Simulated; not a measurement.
## What Na → H does to NaYS2

The parent structure is NaYS$_{2}$ (space group R-3m, No. 166; a = 3.9358 Å, c = 19.7562 Å (hexagonal axes); a model cell).

Perturbation: H takes the place of Na on all its sites, then cell and atoms are relaxed.

Computed with Kohn–Sham DFT with the PBEsol functional, run with PAW and 420 eV plane waves, no spin-orbit coupling. Γ-centred 14×14×14 mesh, Fermi–Dirac width 0.05 eV, for the changed cell.

```
quantity                                 base         changed        shift
-----------------------------  --------------  --------------  -----------
volume per atom                      22.09 Å³        17.66 Å³    -4.423 Å³
density                            3.31 g/cm³      3.62 g/cm³  +0.31 g/cm³
lattice parameter a                   3.936 Å         3.815 Å     -0.121 Å
c/a ratio                               5.020           4.408      -0.6112
space group                    R-3m (No. 166)  R-3m (No. 166)            –
shortest interatomic distance         2.723 Å         2.537 Å     -0.186 Å
band gap                              2.14 eV            zero            –
```

Symmetry holds each H at the centre of six S atoms at 2.537 Å, far longer than a normal S–H bond. Off-centre H positions, which would let such bonds form, were not tried, so the zero gap and the changed cell's geometry belong to this constrained structure. As relaxed here, YHS2 is a hypothetical phase, not in the database extracts checked. The final runs are not spin-polarised. A zero or small gap of YHS2 can be the functional's error rather than a property of the material.
